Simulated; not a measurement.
Cell and atoms of amorphous silicon nitride (Si$_{30}$N$_{40}$):

```yaml
crystal:
  lattice:
    - [9.26166, -0.00214, 0.24734]
    - [-0.00214, 8.84861, -0.09072]
    - [0.24734, -0.09072, 9.37560]
  atoms:
    - { symbol: Si, position: [0.66650, 0.78384, 0.28245] }
    - { symbol: Si, position: [0.50483, 0.64139, 0.88433] }
    - { symbol: Si, position: [0.92148, 0.08631, 0.90793] }
    - { symbol: Si, position: [0.65702, 0.95434, 0.82477] }
    - { symbol: Si, position: [0.93951, 0.98181, 0.20254] }
    - { symbol: Si, position: [0.24792, 0.47176, 0.94267] }
    - { symbol: Si, position: [0.48505, 0.23847, 0.02018] }
    - { symbol: Si, position: [0.97865, 0.62003, 0.14141] }
    - { symbol: Si, position: [0.17777, 0.36509, 0.54725] }
    - { symbol: Si, position: [0.93935, 0.42553, 0.88631] }
    - { symbol: Si, position: [0.66433, 0.33762, 0.41960] }
    - { symbol: Si, position: [0.06493, 0.06458, 0.50182] }
    - { symbol: Si, position: [0.94669, 0.75802, 0.44314] }
    - { symbol: Si, position: [0.42116, 0.58571, 0.42730] }
    - { symbol: Si, position: [0.98796, 0.42008, 0.37634] }
    - { symbol: Si, position: [0.14087, 0.87104, 0.96130] }
    - { symbol: Si, position: [0.74820, 0.56325, 0.66408] }
    - { symbol: Si, position: [0.25291, 0.67089, 0.70013] }
    - { symbol: Si, position: [0.48288, 0.92615, 0.04026] }
    - { symbol: Si, position: [0.23105, 0.16416, 0.28433] }
    - { symbol: Si, position: [0.19657, 0.21325, 0.81688] }
    - { symbol: Si, position: [0.92143, 0.75358, 0.76929] }
    - { symbol: Si, position: [0.53723, 0.78710, 0.60589] }
    - { symbol: Si, position: [0.81353, 0.29882, 0.13592] }
    - { symbol: Si, position: [0.59861, 0.51008, 0.16753] }
    - { symbol: Si, position: [0.48747, 0.07133, 0.30438] }
    - { symbol: Si, position: [0.27392, 0.85378, 0.44574] }
    - { symbol: Si, position: [0.87019, 0.28276, 0.63789] }
    - { symbol: Si, position: [0.30701, 0.68395, 0.14184] }
    - { symbol: Si, position: [0.73449, 0.02390, 0.49566] }
    - { symbol: N, position: [0.87228, 0.25238, 0.82116] }
    - { symbol: N, position: [0.57381, 0.72260, 0.43765] }
    - { symbol: N, position: [0.28749, 0.52375, 0.56606] }
    - { symbol: N, position: [0.82822, 0.33776, 0.31673] }
    - { symbol: N, position: [0.39469, 0.17606, 0.17883] }
    - { symbol: N, position: [0.57559, 0.81008, 0.91939] }
    - { symbol: N, position: [0.55134, 0.07731, 0.93663] }
    - { symbol: N, position: [0.11025, 0.06072, 0.90627] }
    - { symbol: N, position: [0.30204, 0.86029, 0.05281] }
    - { symbol: N, position: [0.31620, 0.70368, 0.32449] }
    - { symbol: N, position: [0.55953, 0.92018, 0.20631] }
    - { symbol: N, position: [0.73259, 0.64277, 0.17684] }
    - { symbol: N, position: [0.00018, 0.82377, 0.09624] }
    - { symbol: N, position: [0.45964, 0.57782, 0.06847] }
    - { symbol: N, position: [0.98580, 0.60958, 0.32838] }
    - { symbol: N, position: [0.52929, 0.44561, 0.34360] }
    - { symbol: N, position: [0.58015, 0.63128, 0.70686] }
    - { symbol: N, position: [0.06458, 0.07474, 0.30101] }
    - { symbol: N, position: [0.85924, 0.71157, 0.59772] }
    - { symbol: N, position: [0.86500, 0.11313, 0.08903] }
    - { symbol: N, position: [0.34258, 0.29751, 0.91893] }
    - { symbol: N, position: [0.32402, 0.03238, 0.39259] }
    - { symbol: N, position: [0.10338, 0.75845, 0.80128] }
    - { symbol: N, position: [0.09071, 0.86860, 0.49540] }
    - { symbol: N, position: [0.84601, 0.57410, 0.81974] }
    - { symbol: N, position: [0.92721, 0.43826, 0.06792] }
    - { symbol: N, position: [0.16627, 0.57472, 0.08654] }
    - { symbol: N, position: [0.71589, 0.38246, 0.59241] }
    - { symbol: N, position: [0.81943, 0.89339, 0.35249] }
    - { symbol: N, position: [0.16735, 0.33596, 0.35930] }
    - { symbol: N, position: [0.63192, 0.95059, 0.64028] }
    - { symbol: N, position: [0.33461, 0.60766, 0.84284] }
    - { symbol: N, position: [0.99370, 0.40948, 0.56247] }
    - { symbol: N, position: [0.63887, 0.33879, 0.07986] }
    - { symbol: N, position: [0.84347, 0.92802, 0.83431] }
    - { symbol: N, position: [0.11855, 0.39622, 0.83474] }
    - { symbol: N, position: [0.61945, 0.14492, 0.40987] }
    - { symbol: N, position: [0.88663, 0.10895, 0.55415] }
    - { symbol: N, position: [0.35043, 0.81009, 0.60807] }
    - { symbol: N, position: [0.17646, 0.18309, 0.62564] }
```

Methods: PBE, scalar-relativistic without spin-orbit coupling; r2SCAN, scalar-relativistic without spin-orbit coupling; HSE06, scalar-relativistic without spin-orbit coupling. Neutral PBE cell, which sets geometry, pressure and energy: sampling: a 2×2×2 Γ-centred mesh; Fermi-Dirac width 0.02 eV; no spin polarisation. Exact exchange is cut at the faces of this 9 Å cell, which leaves hybrid gaps a finite-size error.

It comes from a melt-quench run on a machine-learned potential (CHGNet), relaxed afterwards by DFT. N atoms were pushed apart under 1.9 Å during the dynamics, to hinder bonds among them. The hot cell started wider than the set density and was brought back towards it in steps. It is the lowest in DFT energy of 2 quenches. It is a model cell: composition and starting density were chosen by hand, and all elements were melted together. No dispersion term was used. A short ab initio anneal came between quench and relaxation. The simulated quench is rapid and tends to freeze in more defects than a deposited or slowly cooled glass has. Values belong to this one cell and scatter from quench to quench. Volume and shape were free in the relaxation.

Problem. Give the pressure, the energy against reference phases and the spacing of the highest filled and lowest empty levels.

Solution. 
| Quantity | Result |
|---|---|
| Pressure on a 2×2×2 Γ-centred mesh | 0.11 GPa |
| Largest force and stress component on that mesh (the relaxation ran on the zone centre alone) | 0.13 eV/Å and 0.1 GPa |
| Energy relative to beta Si3N4 (lowest mix at this level among the phases computed, not always the ambient ones) | 277 meV/atom |
| Level gap on a 2×2×2 Γ-centred mesh (PBE) | 2.91 eV |
| Level gap at the zone centre (PBE) | 2.99 eV |
| Level gap at the zone centre (r2SCAN) | 3.46 eV |
| Level gap at the zone centre (HSE06) | 4.37 eV |
| Distance between the nearest levels spread over more than a fifth of the atoms or a third of the atoms of their main element (six at least) (PBE, zone centre) | 3.03 eV |

Problem. At PBE and the zone centre, how localised are the states just below and above the Fermi level (participation number: the atoms over which a state spreads)?

Solution. The highest filled state is spread over 8.6 atoms' worth, largest on N42, with weights by element (charge in smoothed Voronoi cells) N 0.90, Si 0.10. The lowest empty state is spread over 32.0 atoms' worth, largest on Si2, with weights by element (charge in smoothed Voronoi cells) N 0.50, Si 0.50.

At PBE the levels at the filled edge of the gap are localised (band-tail or defect states).

Cut-offs for bonds: Si-Si 2.60 Å, Si-N 2.08 Å, N-N 1.70 Å. Two cations that share two anions don't count as bonded, nor two that share one unless they lie closer than Si-Si 2.38 Å.

A PBE run started with 1 μB on atoms that lack a bond or may hold spare charge lost its moments; other starts weren't tried.
